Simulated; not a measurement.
The parent structure is Cs₂AgBiBr₆ (space group Fm-3m, No. 225; a = 11.477 Å).

(Cell as relaxed with PBE.)

Levels (PAW, earlier PAW set): PBE (420 eV, scalar-relativistic without spin-orbit coupling); r2SCAN (500 eV, no spin-orbit coupling).

Each level relaxes its own structure.

| base | PBE | r2SCAN |
|---|---|---|
| volume per atom | 37.79 Å³ | 36.49 Å³ |
| lattice parameter a | 11.477 Å | 11.344 Å |
| band gap | 1.33 eV | 1.67 eV |

The change: cell and atoms relaxed at a pressure of 9 GPa.

```csv
quantity,PBE,r2SCAN
gap character,"indirect, X → L","indirect, X → L"
lattice parameter a,10.628 Å,10.587 Å
electron mass,"0.38 mₑ along k, 0.24 mₑ across (at L)","0.38 mₑ along k, 0.25 mₑ across (at L)"
```

PBE's lattice parameter a lies 0.041 Å above r2SCAN's (0.4 %); the two agree on the gap character. Neither level is exact; r2SCAN is the comparison here, not a measurement.

With Bi present, leaving out spin-orbit coupling can change the band edges. Load acts through the strain it causes; cell and atoms are relaxed under it. Masses are band curvatures over ±0.01 Å⁻¹ around the edge. Along k means along the line from Γ to the band edge. Stability against distortions was not tested. Competing high-pressure phases were not computed.
